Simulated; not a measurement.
## Element substitutions in PbSe

Start from PbSe in the rock salt structure (space group Fm-3m, No. 225; a = 6.102 Å).

Each row replaces one element on all its sites; cell and atoms are relaxed.

Levels (PAW, earlier PAW set): PBEsol (420 eV, no SOC); r2SCAN (500 eV, without spin-orbit coupling).

Band gaps by level, all at the geometries relaxed with PBEsol:

| case | PBEsol | r2SCAN |
|---|---|---|
| base | 0.17 eV | 0.55 eV |
| Pb → Pt | zero | zero |
| Se → S | 0.20 eV | 0.56 eV |

Single points use the geometry relaxed with PBEsol. With Pb present, leaving out spin-orbit coupling makes the gaps of PbSe and PbS too wide, by an amount comparable to the gaps themselves, so they should not be compared directly with measured ones. Whether these cells are dynamically stable was not tested. As relaxed here, PtSe is a hypothetical phase, not in the database extracts checked. The final runs are not spin-polarised. PbSe and PbS are narrow-gap semiconductors in reality too.
